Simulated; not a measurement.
Take Nb in the bcc (W type) structure (space group Im-3m, No. 229; a = 3.303 Å) as the base. Axes: x, y, z lie along the cube axes.

Calculations: r2SCAN (PAW; 500 eV plane waves; spin-orbit coupling left out).

Free-standing slabs (1 atom(s) a layer) normal to [110] with 15 Å of vacuum; in-plane cell held at bulk.

One change was made to it. Results:

The excess energy per area of both faces (slab less bulk energy over the cell's area: twice a surface energy) amounts to 4.4 J/m² (uncertain by up to 0.1 J/m²); the shortest interatomic distance falls by 8.8 pm to 277.2 pm.

**Question.** Which change produced these results?
(A) 7 layers
(B) 4 layers
(C) 2 layers

**Answer.** A, 7 layers. For comparison, the shortest interatomic distance in the other runs: 4 layers gives 276.2 pm; 2 layers gives 268.5 pm.

Slab and bulk use different k-meshes, which limits the precision of the excess energy. No phonon test of stability was made. All final runs are without spin polarisation.
